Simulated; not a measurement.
Start from TiAl$_{3}$ (space group I4/mmm, No. 139).

```xyz
4
Lattice="-1.9121 1.9121 4.2803 1.9121 -1.9121 4.2803 1.9121 1.9121 -4.2803" Properties=species:S:1:pos:R:3 pbc="T T T"
Al     0.0000     0.0000     4.2803
Al     0.0000     1.9121     2.1401
Al     1.9121     0.0000     2.1401
Ti     0.0000     0.0000     0.0000
```

The other end (x = 1) is Al$_{3}$Cr (space group I4/mmm, No. 139; ferromagnetic; a model cell, its experimental status unchecked): 14.55 Å³/atom, gap zero; this end may not be an ambient phase.

Calculations: r2SCAN (PAW, no spin-orbit coupling).

For the base:

| Quantity | Result |
|---|---|
| Volume per atom | 15.65 Å³ |
| Largest site moment | 0.00 μB |
| Magnetic state | not spin-polarised |

Modification: Cr replaces 33.3 % of the Ti, ordered in a cell of 12 atoms (starting symmetry C2/m) and fully relaxed.

Tabulated Pauling electronegativity and covalent radius: Ti 1.54, 1.60 Å; Cr 1.66, 1.39 Å.

Starting cell:

```
CELL_PARAMETERS angstrom
     -1.89703     1.89703     4.24658
      3.79405     3.79405     0.00000
     -5.69108     1.89703    -4.24658
ATOMIC_POSITIONS crystal
  Al 0.66667 0.83333 0.66667
  Al 0.00000 0.50000 0.00000
  Al 0.33333 0.16667 0.33333
  Al 0.50000 0.25000 0.00000
  Al 0.83333 0.91667 0.33333
  Al 0.16667 0.58333 0.66667
  Al 0.16667 0.08333 0.66667
  Al 0.50000 0.75000 0.00000
  Al 0.83333 0.41667 0.33333
  Ti 0.00000 0.00000 0.00000
  Ti 0.33333 0.66667 0.33333
  Cr 0.66667 0.33333 0.66667
```

**Question.** What happens to the mixing energy, volume per atom, largest site moment and magnetic state?

**Answer.** The mixing energy amounts to +0.01 eV/atom (to 0.01 eV only: unlike meshes or grids) (against an end that may be hypothetical); the volume per atom falls by 0.28 Å³, from 15.65 Å³ to 15.37 Å³; the largest site moment goes from zero to 2.68 μB; the magnetic state becomes ferromagnetic (base: not spin-polarised).

The magnetic state is the one reached from the starting moments; the real material's order can differ, and small cells can't hold many antiferromagnetic ones. These are small ordered cells, not random alloys; other orderings at the same x differ. Stability against distortions was not tested. Spin-polarised in the final run: Ti2Al9Cr and Al3Cr; the other runs are not.
